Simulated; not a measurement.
The (111) surface of cubic BaZrO3 in its 1x1 cell (cut with top plane Zr, bottom plane Zr), relaxed from an ideal cut (the real face may reconstruct), outermost plane spacing 1.22 Å in the ideal cut (one of several cuts of this face), with 1 Zr a cell over the bulk's ratio

The numbers are results of r2SCAN, at the PBE geometry (plane waves to 500 eV, PAW), not measurements.

Model: 26-atom slab, Ba5O15Zr6, 12.2 Å thick at the start, 5x5x1 mesh, Fermi-Dirac 0.025 eV, dipole correction, single point; on the structure that PBE left under its start's symmetry; no spin (no spin-polarised run to compare, though such a face may carry moments), no spin-orbit, no U. The slab shows no gap over 0.04 eV on its mesh.

* **work function of the top face**: 3.95 eV
* **ionisation potential (bulk valence edge below the top vacuum level)**: 8.24 eV
* **cost**: about 110 core-seconds (a rough figure)
